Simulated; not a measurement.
The structure below was relaxed with Kohn–Sham DFT with the PBE functional, run with PAW and 420 eV plane waves, no spin-orbit coupling, earlier PAW set, at pressure 15 GPa.

```
CELL_PARAMETERS angstrom
     -1.85347     1.85347     4.14300
      1.85347    -1.85347     4.14300
      1.85347     1.85347    -4.14300
ATOMIC_POSITIONS crystal
  Al 0.50000 0.50000 0.00000
  Al 0.75000 0.25000 0.50000
  Al 0.25000 0.75000 0.50000
  Ti 0.00000 0.00000 0.00000
```

Find the space group and the Wyckoff positions.

Space group I4/mmm (No. 139); a = b = 3.707 Å, c = 8.286 Å, α = β = γ = 90.00°

```csv
atom,site,symmetry,x,y,z
Al,2b,4/mmm,0.0000,0.0000,0.5000
Al,4d,-4m2,0.0000,0.5000,0.2500
Ti,2a,4/mmm,0.0000,0.0000,0.0000
```

Describe the coordination.

The crystal has 8 atoms in its conventional cell. Conventional cell: a = b = 3.707 Å, c = 8.286 Å, α = β = γ = 90.00°. Al1 has 4 Ti at 2.621 Å and 8 Al at 2.780 Å (cuboctahedral). Al2 has 4 Al at 2.621 Å and 4 Al at 2.780 Å and 4 Ti at 2.780 Å (cuboctahedral). Ti has 4 Al at 2.621 Å and 8 Al at 2.780 Å and 4 Ti at 3.707 Å. (Neighbours: up to the widest gap in distance over summed covalent radii, below 1.35, at either atom.)

Load acts through the strain it causes; cell and atoms are relaxed under it. Whether these cells are dynamically stable was not tested. Competing high-pressure phases were not computed. The final runs are not spin-polarised. The cell was made from TiAl₃ (space group I4/mmm, No. 139) by this change: pressure 15 GPa.
